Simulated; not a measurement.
## Smallest direct gap on the k points sampled of cubic perovskite CsSnI3 (cubic high-temperature phase) at several levels of theory

No measured value is used here.

```csv
level (code),value (eV),cell (Å³/atom)
LDA+SOC,0.08,48.11
BLYP,0.49,48.11
PBE+SOC,0.05,48.11
PBEsol+SOC,0.10,48.11
RPBE,0.37,48.11
r²SCAN+SOC,0.06,48.11
B3LYP (VWN-RPA form),1.22,48.11
HSE06+SOC,0.25,48.11
PBE0,1.24,48.11
r²SCAN0,1.33,48.11
Hartree–Fock,5.81,56.60
G0W0@PBEsol,0.88 ± 0.06,48.11
```

Computed values are for a static lattice. Levels without +SOC have no spin–orbit coupling; where heavier elements are present it shifts gaps, mostly down, and can invert bands. The gaps are magnitudes: those of about 0.1 eV or less with +SOC don't tell whether the band order is normal or inverted, so their ranking says little.  A ± on a computed value is a rough bar: the spread of its extrapolation, a floor set from checks against published values, or a statistical error. Hartree–Fock: the cell is over a tenth larger than the published one in volume, in the same cubic phase: Hartree–Fock has no correlation, and so no dispersion attraction. Hartree–Fock: the relaxation could not lower the start's symmetry, so the cell can be a saddle point above a distorted one. Values are at the measured cell; Hartree–Fock at the level's own equilibrium cell. Cutoffs and k meshes differ between the levels. The program's density-functional and Hartree–Fock values are scalar-relativistic unless marked +SOC, with PAW data made under PBE.

The program is a first-principles code.
